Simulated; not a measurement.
Starting structure for Ni on the 1x1 (0001) surface of hcp Ti, one in a 2x2 cell, started at the site 'hollow Ti-Ti-Ti'.

```yaml
crystal:
  lattice:
    - [5.87727, 0.00000, 0.00000]
    - [-2.93864, 5.08987, 0.00000]
    - [0.00000, 0.00000, 26.00000]
  atoms:
    - { symbol: Ti, position: [0.33333, 0.16667, 0.36988] }
    - { symbol: Ti, position: [0.33333, 0.66667, 0.36988] }
    - { symbol: Ti, position: [0.83333, 0.16667, 0.36988] }
    - { symbol: Ti, position: [0.83333, 0.66667, 0.36988] }
    - { symbol: Ti, position: [0.16667, 0.33333, 0.45305] }
    - { symbol: Ti, position: [0.16667, 0.83333, 0.45305] }
    - { symbol: Ti, position: [0.66667, 0.33333, 0.45305] }
    - { symbol: Ti, position: [0.66667, 0.83333, 0.45305] }
    - { symbol: Ti, position: [0.33333, 0.16667, 0.54695] }
    - { symbol: Ti, position: [0.33333, 0.66667, 0.54695] }
    - { symbol: Ti, position: [0.83333, 0.16667, 0.54695] }
    - { symbol: Ti, position: [0.83333, 0.66667, 0.54695] }
    - { symbol: Ti, position: [0.16667, 0.33333, 0.63012] }
    - { symbol: Ti, position: [0.16667, 0.83333, 0.63012] }
    - { symbol: Ti, position: [0.66667, 0.33333, 0.63012] }
    - { symbol: Ti, position: [0.66667, 0.83333, 0.63012] }
    - { symbol: Ni, position: [0.00000, 0.50000, 0.72166] }
```

These are PBE (plane waves to 420 eV, PAW) values and carry that method's errors.

Set-up: 17 atoms, 6.8 Å thick at the start under the adsorbate (thin: gaps and levels are the slab's own); mesh 6x6x1; 0.1 eV smearing; dipole correction on; 8 atoms held, the rest relaxed; start symmetry kept, larger cells not searched; spin-polarised, no spin-orbit, no U, no dispersion correction. Held atoms (counted from 1): 1, 2, 3, 4, 5, 6, 7, 8.

Problem. Which atoms move most when this structure relaxes, how far, and what energy is gained?

Solution. the energy falls by 1.35 eV. The run ends with a moment of 1.1 μB a cell, which sits mainly at the held bottom face of the Ti slab; Ni itself has almost none. At the end it is bonded to 3 Ti. In PBE it is, or lies within 0.03 eV of, the lowest of the starts that converged. Moves over a fifth of the largest (Å, atoms counted from 1):

```json
[
 {"atom": "Ni17", "Δx": "0.00", "Δy": "0.00", "Δz": "-0.66"}
]
```

Path of the relaxation:

```
step  E − E_final (eV)  largest force component (eV/Å)
----  ----------------  ------------------------------
1                1.354                           2.742
2                0.679                           2.485
3                0.192                           1.529
4                0.020                           0.147
5                0.005                           0.050
6                0.000                           0.014
```
